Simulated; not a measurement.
Starting geometry of a relaxation of a model of amorphous B76N76H2 on monolayer 1H MoS2 (0001), as a machine-learned potential (CHGNet) left it. It is a model cell: composition and starting density were chosen by hand.

```yaml
crystal:
  lattice:
    - [12.73861, 0.00000, 0.00000]
    - [0.00000, 11.03196, 0.00000]
    - [0.00000, 0.00000, 18.51731]
  atoms:
    - { symbol: Mo, position: [0.00159, 0.16090, 0.09776] }
    - { symbol: Mo, position: [0.12736, 0.41137, 0.09986] }
    - { symbol: Mo, position: [0.00143, 0.66085, 0.10140] }
    - { symbol: Mo, position: [0.12602, 0.90897, 0.09855] }
    - { symbol: Mo, position: [0.25253, 0.15949, 0.09679] }
    - { symbol: Mo, position: [0.37912, 0.41165, 0.09988] }
    - { symbol: Mo, position: [0.25151, 0.66084, 0.10185] }
    - { symbol: Mo, position: [0.37650, 0.91148, 0.10293] }
    - { symbol: Mo, position: [0.50282, 0.16206, 0.10083] }
    - { symbol: Mo, position: [0.62846, 0.41209, 0.10236] }
    - { symbol: Mo, position: [0.50274, 0.66251, 0.10421] }
    - { symbol: Mo, position: [0.62780, 0.91373, 0.10470] }
    - { symbol: Mo, position: [0.75224, 0.16273, 0.10104] }
    - { symbol: Mo, position: [0.87706, 0.41191, 0.10111] }
    - { symbol: Mo, position: [0.75257, 0.66224, 0.10424] }
    - { symbol: Mo, position: [0.87676, 0.91209, 0.10152] }
    - { symbol: S, position: [0.12640, 0.07712, 0.01312] }
    - { symbol: S, position: [0.00194, 0.33013, 0.01501] }
    - { symbol: S, position: [0.12680, 0.57827, 0.01637] }
    - { symbol: S, position: [0.99934, 0.82624, 0.01590] }
    - { symbol: S, position: [0.37890, 0.07660, 0.01558] }
    - { symbol: S, position: [0.25325, 0.32926, 0.01417] }
    - { symbol: S, position: [0.37816, 0.57929, 0.01751] }
    - { symbol: S, position: [0.25334, 0.82575, 0.01744] }
    - { symbol: S, position: [0.62729, 0.07772, 0.01734] }
    - { symbol: S, position: [0.50429, 0.32894, 0.01618] }
    - { symbol: S, position: [0.62802, 0.57951, 0.01930] }
    - { symbol: S, position: [0.50356, 0.83047, 0.02088] }
    - { symbol: S, position: [0.87557, 0.07770, 0.01536] }
    - { symbol: S, position: [0.75207, 0.32952, 0.01655] }
    - { symbol: S, position: [0.87535, 0.57911, 0.01760] }
    - { symbol: S, position: [0.75075, 0.82858, 0.01894] }
    - { symbol: S, position: [0.12630, 0.07249, 0.18018] }
    - { symbol: S, position: [0.00294, 0.32648, 0.18450] }
    - { symbol: S, position: [0.12678, 0.57647, 0.18599] }
    - { symbol: S, position: [0.00210, 0.82792, 0.18524] }
    - { symbol: S, position: [0.37609, 0.07995, 0.18514] }
    - { symbol: S, position: [0.25818, 0.32771, 0.18188] }
    - { symbol: S, position: [0.37675, 0.57737, 0.18698] }
    - { symbol: S, position: [0.25008, 0.82752, 0.18590] }
    - { symbol: S, position: [0.62723, 0.08178, 0.18707] }
    - { symbol: S, position: [0.50291, 0.32831, 0.18601] }
    - { symbol: S, position: [0.62730, 0.57817, 0.18849] }
    - { symbol: S, position: [0.50159, 0.82939, 0.18881] }
    - { symbol: S, position: [0.87828, 0.07997, 0.18468] }
    - { symbol: S, position: [0.75325, 0.32839, 0.18641] }
    - { symbol: S, position: [0.87820, 0.57715, 0.18710] }
    - { symbol: S, position: [0.75343, 0.82996, 0.18830] }
    - { symbol: B, position: [0.33715, 0.10306, 0.40451] }
    - { symbol: B, position: [0.87869, 0.70446, 0.43220] }
    - { symbol: B, position: [0.25593, 0.86771, 0.61172] }
    - { symbol: B, position: [0.30931, 0.14486, 0.80565] }
    - { symbol: B, position: [0.65821, 0.84303, 0.63382] }
    - { symbol: B, position: [0.37246, 0.25606, 0.63558] }
    - { symbol: B, position: [0.62683, 0.03331, 0.58485] }
    - { symbol: B, position: [0.24636, 0.44273, 0.36179] }
    - { symbol: B, position: [0.81130, 0.69059, 0.66987] }
    - { symbol: B, position: [0.61299, 0.30310, 0.68319] }
    - { symbol: B, position: [0.67255, 0.62447, 0.59642] }
    - { symbol: B, position: [0.09457, 0.27638, 0.33115] }
    - { symbol: B, position: [0.31392, 0.55280, 0.75803] }
    - { symbol: B, position: [0.96807, 0.08531, 0.40184] }
    - { symbol: B, position: [0.11495, 0.21739, 0.79265] }
    - { symbol: B, position: [0.93926, 0.74583, 0.55851] }
    - { symbol: B, position: [0.44312, 0.12754, 0.61831] }
    - { symbol: B, position: [0.95288, 0.94979, 0.71762] }
    - { symbol: B, position: [0.76163, 0.93484, 0.73174] }
    - { symbol: B, position: [0.27309, 0.28176, 0.28374] }
    - { symbol: B, position: [0.77423, 0.35291, 0.74282] }
    - { symbol: B, position: [0.94422, 0.35033, 0.57651] }
    - { symbol: B, position: [0.07514, 0.28289, 0.67802] }
    - { symbol: B, position: [0.84517, 0.18058, 0.52302] }
    - { symbol: B, position: [0.98581, 0.41581, 0.77268] }
    - { symbol: B, position: [0.73785, 0.54064, 0.47513] }
    - { symbol: B, position: [0.15137, 0.15017, 0.36240] }
    - { symbol: B, position: [0.62878, 0.95580, 0.40631] }
    - { symbol: B, position: [0.76204, 0.11673, 0.40602] }
    - { symbol: B, position: [0.07191, 0.44537, 0.41251] }
    - { symbol: B, position: [0.80275, 0.50398, 0.75912] }
    - { symbol: B, position: [0.57744, 0.84418, 0.50188] }
    - { symbol: B, position: [0.32995, 0.70209, 0.53510] }
    - { symbol: B, position: [0.59629, 0.43079, 0.79096] }
    - { symbol: B, position: [0.33569, 0.46242, 0.67789] }
    - { symbol: B, position: [0.82470, 0.91060, 0.38919] }
    - { symbol: B, position: [0.59958, 0.63683, 0.85640] }
    - { symbol: B, position: [0.70765, 0.30638, 0.46243] }
    - { symbol: B, position: [0.25963, 0.08327, 0.59342] }
    - { symbol: B, position: [0.97385, 0.62856, 0.83286] }
    - { symbol: B, position: [0.27060, 0.93234, 0.84172] }
    - { symbol: B, position: [0.79708, 0.67162, 0.81456] }
    - { symbol: B, position: [0.56500, 0.39686, 0.45835] }
    - { symbol: B, position: [0.19546, 0.59590, 0.45399] }
    - { symbol: B, position: [0.10849, 0.18335, 0.59063] }
    - { symbol: B, position: [0.50010, 0.67173, 0.45003] }
    - { symbol: B, position: [0.47945, 0.82702, 0.86259] }
    - { symbol: B, position: [0.05807, 0.89999, 0.60856] }
    - { symbol: B, position: [0.32981, 0.72358, 0.67169] }
    - { symbol: B, position: [0.33720, 0.76103, 0.80392] }
    - { symbol: B, position: [0.35277, 0.65789, 0.38364] }
    - { symbol: B, position: [0.07778, 0.96748, 0.81858] }
    - { symbol: B, position: [0.82215, 0.02616, 0.61335] }
    - { symbol: B, position: [0.88726, 0.84848, 0.82343] }
    - { symbol: B, position: [0.44991, 0.60231, 0.84756] }
    - { symbol: B, position: [0.42247, 0.30627, 0.37326] }
    - { symbol: B, position: [0.55338, 0.16444, 0.42054] }
    - { symbol: B, position: [0.43230, 0.88809, 0.40423] }
    - { symbol: B, position: [0.68249, 0.83395, 0.83628] }
    - { symbol: B, position: [0.48970, 0.39421, 0.58617] }
    - { symbol: B, position: [0.49499, 0.56972, 0.54680] }
    - { symbol: B, position: [0.76843, 0.21944, 0.62801] }
    - { symbol: B, position: [0.09771, 0.07074, 0.70703] }
    - { symbol: B, position: [0.17498, 0.80743, 0.51306] }
    - { symbol: B, position: [0.57040, 0.22674, 0.55342] }
    - { symbol: B, position: [0.85933, 0.56241, 0.57902] }
    - { symbol: B, position: [0.27631, 0.88747, 0.41156] }
    - { symbol: B, position: [0.46717, 0.24759, 0.75382] }
    - { symbol: B, position: [0.00034, 0.55431, 0.50577] }
    - { symbol: B, position: [0.14889, 0.03607, 0.47182] }
    - { symbol: B, position: [0.30969, 0.94559, 0.71985] }
    - { symbol: B, position: [0.49133, 0.50454, 0.35719] }
    - { symbol: B, position: [0.95892, 0.98104, 0.51764] }
    - { symbol: B, position: [0.69720, 0.74393, 0.42702] }
    - { symbol: B, position: [0.57698, 0.92616, 0.75589] }
    - { symbol: B, position: [0.30120, 0.32207, 0.79815] }
    - { symbol: N, position: [0.60119, 0.72251, 0.47126] }
    - { symbol: N, position: [0.57429, 0.89527, 0.82843] }
    - { symbol: N, position: [0.01120, 0.52527, 0.81021] }
    - { symbol: N, position: [0.32076, 0.80971, 0.73057] }
    - { symbol: N, position: [0.95281, 0.67135, 0.49120] }
    - { symbol: N, position: [0.32500, 0.59354, 0.68259] }
    - { symbol: N, position: [0.55171, 0.33139, 0.74864] }
    - { symbol: N, position: [0.28408, 0.98027, 0.64595] }
    - { symbol: N, position: [0.78792, 0.21551, 0.45581] }
    - { symbol: N, position: [0.70730, 0.44254, 0.78075] }
    - { symbol: N, position: [0.72603, 0.27512, 0.69184] }
    - { symbol: N, position: [0.46682, 0.62037, 0.37662] }
    - { symbol: N, position: [0.04286, 0.29621, 0.60002] }
    - { symbol: N, position: [0.77810, 0.89058, 0.80600] }
    - { symbol: N, position: [0.35083, 0.78508, 0.39622] }
    - { symbol: N, position: [0.50936, 0.39135, 0.38179] }
    - { symbol: N, position: [0.50560, 0.70385, 0.87675] }
    - { symbol: N, position: [0.35422, 0.97985, 0.39284] }
    - { symbol: N, position: [0.02336, 0.02422, 0.45870] }
    - { symbol: N, position: [0.43585, 0.18379, 0.39885] }
    - { symbol: N, position: [0.68558, 0.43176, 0.44982] }
    - { symbol: N, position: [0.71522, 0.86983, 0.40178] }
    - { symbol: N, position: [0.97088, 0.91585, 0.79365] }
    - { symbol: N, position: [0.65147, 0.91963, 0.70214] }
    - { symbol: N, position: [0.72183, 0.09550, 0.60814] }
    - { symbol: N, position: [0.93957, 0.47497, 0.55261] }
    - { symbol: N, position: [0.16193, 0.09434, 0.54872] }
    - { symbol: N, position: [0.29928, 0.42517, 0.75199] }
    - { symbol: N, position: [0.32643, 0.35585, 0.33723] }
    - { symbol: N, position: [0.13707, 0.17413, 0.66695] }
    - { symbol: N, position: [0.96740, 0.86933, 0.56229] }
    - { symbol: N, position: [0.64492, 0.08457, 0.39458] }
    - { symbol: N, position: [0.15027, 0.83936, 0.58793] }
    - { symbol: N, position: [0.56375, 0.59214, 0.60747] }
    - { symbol: N, position: [0.84526, 0.27432, 0.57945] }
    - { symbol: N, position: [0.16401, 0.91003, 0.85073] }
    - { symbol: N, position: [0.31068, 0.02085, 0.78464] }
    - { symbol: N, position: [0.08039, 0.09183, 0.78261] }
    - { symbol: N, position: [0.09705, 0.52330, 0.46662] }
    - { symbol: N, position: [0.89619, 0.71767, 0.84847] }
    - { symbol: N, position: [0.19135, 0.90165, 0.46065] }
    - { symbol: N, position: [0.03467, 0.17787, 0.36513] }
    - { symbol: N, position: [0.42844, 0.65812, 0.51041] }
    - { symbol: N, position: [0.69500, 0.70309, 0.84714] }
    - { symbol: N, position: [0.21982, 0.12269, 0.41850] }
    - { symbol: N, position: [0.36517, 0.84954, 0.85964] }
    - { symbol: N, position: [0.33302, 0.77288, 0.60047] }
    - { symbol: N, position: [0.34741, 0.62613, 0.81654] }
    - { symbol: N, position: [0.81117, 0.62913, 0.73978] }
    - { symbol: N, position: [0.49531, 0.44910, 0.51575] }
    - { symbol: N, position: [0.88108, 0.05917, 0.54751] }
    - { symbol: N, position: [0.39229, 0.23942, 0.81093] }
    - { symbol: N, position: [0.05699, 0.31774, 0.75082] }
    - { symbol: N, position: [0.87772, 0.40169, 0.74976] }
    - { symbol: N, position: [0.70899, 0.72922, 0.63902] }
    - { symbol: N, position: [0.75031, 0.55567, 0.55611] }
    - { symbol: N, position: [0.77382, 0.64683, 0.42778] }
    - { symbol: N, position: [0.04441, 0.96836, 0.67378] }
    - { symbol: N, position: [0.13129, 0.39668, 0.35975] }
    - { symbol: N, position: [0.54459, 0.52575, 0.82983] }
    - { symbol: N, position: [0.18257, 0.21312, 0.29570] }
    - { symbol: N, position: [0.52962, 0.91411, 0.44022] }
    - { symbol: N, position: [0.34543, 0.16683, 0.58171] }
    - { symbol: N, position: [0.26373, 0.56386, 0.39309] }
    - { symbol: N, position: [0.22477, 0.68754, 0.50292] }
    - { symbol: N, position: [0.84676, 0.96738, 0.68528] }
    - { symbol: N, position: [0.85194, 0.04112, 0.38537] }
    - { symbol: N, position: [0.53303, 0.10428, 0.57196] }
    - { symbol: N, position: [0.38241, 0.38695, 0.62512] }
    - { symbol: N, position: [0.43835, 0.18635, 0.68715] }
    - { symbol: N, position: [0.59307, 0.25835, 0.47562] }
    - { symbol: N, position: [0.62195, 0.90118, 0.56786] }
    - { symbol: N, position: [0.57788, 0.31885, 0.60893] }
    - { symbol: N, position: [0.22119, 0.23360, 0.81416] }
    - { symbol: N, position: [0.89733, 0.67197, 0.61891] }
    - { symbol: N, position: [0.89814, 0.81253, 0.39145] }
    - { symbol: H, position: [0.53314, 0.64703, 0.64638] }
    - { symbol: H, position: [0.97550, 0.83671, 0.38910] }
```

Method: PBE, scalar-relativistic without spin-orbit coupling (plane waves to 420 eV, PAW). Sampling: the zone centre alone; Fermi-Dirac width 0.05 eV; no spin polarisation. The cell is held.

Neighbours within Mo-Mo 3.04 Å, Mo-S 2.67 Å, Mo-B 2.44 Å, Mo-N 2.48 Å, Mo-H 2.04 Å, S-S 2.46 Å, S-B 2.21 Å, S-N 2.11 Å, S-H 1.63 Å, B-B 1.97 Å, B-N 1.82 Å, B-H 1.38 Å, N-N 1.70 Å, N-H 1.22 Å, H-H 0.90 Å count as bonded. Two cations that share two anions don't count as bonded, nor two that share one unless they lie closer than Mo-Mo 2.95 Å, Mo-S 2.60 Å, Mo-B 2.38 Å, S-S 2.25 Å, S-B 2.02 Å, B-B 1.80 Å.

Problem. What does the relaxation do?

Solution. The energy falls by 17 meV/atom in 27 steps, and the largest force component goes from 1.69 to 0.018 eV/Å. The run converged. Stress components of up to 1.4 GPa stay. Mean coordination at one set of cut-offs (metal atoms count anions alone where O, N, F or Cl are present; crystal and film together): S 3.03 to 3.03, B 2.97 to 3.03, N 2.99 to 3.01, H 1.00 to 1.00. A later run seeded with moments kept them.

Problem. How do the atoms move (Å, apart from the cell's own change and a common shift)?

Solution. 
```
atom     dx     dy     dz
----  -----  -----  -----
N129  -0.41  -0.22   0.07
B114  -0.02   0.13  -0.39
B87   -0.25   0.18   0.26
B117  -0.15  -0.28  -0.24
H201  -0.10   0.31  -0.17
B78   -0.25   0.24   0.11
H202  -0.12   0.02   0.29
N183  -0.22   0.17   0.03
B60   -0.20   0.18   0.05
N185  -0.20   0.17  -0.03
B120  -0.18  -0.01   0.18
B68   -0.20   0.15   0.02
N181  -0.21  -0.02  -0.12
N125  -0.18   0.00  -0.17
B50   -0.23  -0.06   0.02
B56   -0.22   0.07   0.05
B122  -0.18   0.00  -0.14
N137  -0.16  -0.16  -0.03
N154   0.17  -0.06  -0.14
N180  -0.13   0.10  -0.14
N159  -0.11  -0.18   0.05
Mo6    0.21  -0.02   0.04
N155   0.12  -0.09  -0.15
B123   0.15  -0.10   0.11
N134   0.08  -0.16   0.11
S20    0.21  -0.01   0.00
S22    0.19  -0.04   0.08
Mo1    0.20  -0.03   0.05
S42    0.20  -0.03   0.02
N196  -0.17  -0.11   0.01
N150  -0.15  -0.13  -0.02
S17    0.19  -0.04   0.04
S43    0.20  -0.03  -0.02
S48    0.19  -0.04  -0.01
S41    0.19  -0.04   0.02
S29    0.19  -0.03   0.03
Mo16   0.19  -0.03   0.01
B72   -0.15  -0.12  -0.04
Mo5    0.17  -0.05   0.07
S23    0.19  -0.03   0.02
S37    0.19  -0.05   0.04
S19    0.19  -0.03   0.01
B70   -0.18  -0.08   0.04
Mo4    0.19  -0.03   0.02
N175  -0.09  -0.15  -0.09
Mo7    0.19  -0.03   0.01
B93   -0.14  -0.07  -0.12
S31    0.19  -0.03  -0.01
N178  -0.03  -0.01  -0.19
S18    0.19  -0.04   0.02
B74   -0.18   0.02  -0.06
S36    0.19  -0.03   0.01
S45    0.19  -0.04   0.02
N163   0.05   0.15   0.11
S44    0.19  -0.03   0.00
Mo13   0.19  -0.04   0.02
S39    0.19  -0.01   0.00
Mo3    0.19  -0.02  -0.01
N158  -0.09   0.17  -0.02
Mo12   0.19  -0.04   0.01
S46    0.19  -0.02   0.00
N135  -0.11  -0.15   0.02
S32    0.19  -0.02   0.00
Mo15   0.18  -0.03  -0.03
S33    0.18  -0.02   0.06
S25    0.18  -0.03   0.03
Mo11   0.18  -0.03  -0.01
S26    0.18  -0.04   0.02
S24    0.18  -0.02   0.00
Mo8    0.18  -0.03   0.02
N166  -0.15   0.07  -0.09
S40    0.18  -0.03   0.02
Mo9    0.18  -0.04   0.04
N198  -0.02   0.09   0.16
S21    0.17  -0.04   0.04
S47    0.18  -0.02  -0.02
S30    0.18  -0.04   0.01
Mo10   0.18  -0.04   0.00
Mo14   0.18  -0.03  -0.01
S28    0.18  -0.02   0.02
N187  -0.13   0.09   0.08
B104  -0.17   0.03   0.05
N153  -0.16   0.06   0.03
N157   0.09   0.15  -0.04
B110  -0.13  -0.12  -0.02
S35    0.18  -0.01   0.00
S27    0.17  -0.03   0.00
N149  -0.09  -0.13  -0.08
B88   -0.05  -0.05  -0.16
B73   -0.02  -0.04  -0.17
N200  -0.11   0.00   0.13
N160   0.02   0.13   0.10
S38    0.16  -0.04   0.01
N146  -0.14   0.01  -0.09
N169  -0.12  -0.03  -0.11
Mo2    0.16  -0.02   0.03
B94   -0.15  -0.01  -0.08
N128   0.10   0.05   0.12
B75   -0.13   0.07  -0.06
N130   0.03   0.08   0.13
N141   0.05   0.03   0.15
N140  -0.14  -0.01   0.08
N193   0.08   0.06   0.12
N136  -0.12   0.01  -0.10
B69   -0.02  -0.15  -0.03
N142  -0.12   0.00  -0.09
N144  -0.15   0.01  -0.01
S34    0.15  -0.01  -0.01
B55   -0.13  -0.07  -0.02
N164   0.07   0.05  -0.12
B71    0.02  -0.07  -0.13
B76   -0.13   0.03  -0.05
N195  -0.13  -0.06   0.00
B49   -0.13   0.00  -0.06
N177   0.05  -0.02  -0.13
N186  -0.12   0.06   0.01
B121  -0.03  -0.08  -0.11
B105  -0.13  -0.03   0.00
N156  -0.13   0.02  -0.02
B62   -0.11   0.06  -0.06
N172   0.06   0.05   0.11
N132  -0.05   0.05   0.11
N143  -0.06   0.03  -0.12
B65   -0.13  -0.04   0.01
B100   0.08   0.09  -0.05
N151  -0.10  -0.05  -0.07
B101  -0.06  -0.09  -0.09
N184   0.08   0.03   0.11
B106  -0.13   0.02  -0.01
N162   0.08   0.06  -0.09
B52   -0.01   0.12   0.05
N131  -0.03   0.12  -0.05
N161   0.05   0.10   0.06
N170   0.00   0.05   0.12
B77   -0.13  -0.03  -0.01
B119   0.04   0.08   0.09
N165  -0.10   0.00  -0.08
N191  -0.12   0.00  -0.03
B61    0.02   0.06   0.11
B63    0.08   0.06  -0.08
N147   0.05   0.09  -0.08
N173  -0.10  -0.05   0.06
B89    0.04   0.10   0.06
B102   0.09   0.01  -0.09
B80   -0.12   0.00  -0.04
N171   0.06   0.07   0.08
N168   0.06   0.02   0.11
N189   0.05   0.11   0.03
N197  -0.07  -0.10   0.01
B86   -0.11  -0.04   0.00
B84   -0.11  -0.01  -0.02
B90    0.00   0.11  -0.03
B54   -0.05   0.05   0.09
N182  -0.04   0.06  -0.09
B97    0.07   0.05   0.08
N152  -0.07   0.09   0.03
B98    0.06   0.03   0.09
N127  -0.07  -0.06  -0.07
N192  -0.10  -0.05   0.01
B99   -0.11  -0.02   0.00
N133  -0.10  -0.05   0.01
N176   0.00   0.11   0.01
N145  -0.08  -0.07   0.01
N167  -0.09  -0.04  -0.04
B95   -0.03   0.02   0.10
B91   -0.07  -0.05   0.06
B116  -0.02   0.10  -0.03
N190  -0.03  -0.05  -0.08
B57    0.01  -0.10   0.01
B113  -0.07  -0.08   0.00
B51    0.04   0.07   0.06
B83    0.01   0.09   0.05
N139  -0.09  -0.01  -0.05
N188  -0.08   0.05   0.01
N174   0.05   0.02   0.08
B85    0.02   0.05   0.08
B92   -0.02   0.07   0.06
B81   -0.03   0.03   0.09
B118  -0.07   0.01  -0.06
N126   0.03  -0.03   0.09
B115  -0.07  -0.03  -0.05
B53   -0.04  -0.08   0.00
N194  -0.08  -0.02   0.03
B103   0.06   0.04   0.05
B111   0.00   0.02  -0.08
B66   -0.03   0.04  -0.07
B64   -0.04  -0.06   0.00
B108  -0.03   0.00   0.06
B107   0.06  -0.03   0.02
B79   -0.02  -0.07   0.00
B96    0.03   0.02  -0.06
N179   0.00  -0.04   0.05
B124  -0.01   0.06   0.02
B112   0.01   0.06  -0.01
B109  -0.02   0.05  -0.03
B82    0.04   0.03   0.02
N138   0.03  -0.02  -0.04
N199  -0.05  -0.01  -0.02
B58   -0.04  -0.03   0.00
B59   -0.05   0.01  -0.01
B67    0.00  -0.01  -0.02
N148  -0.02  -0.01   0.00
```
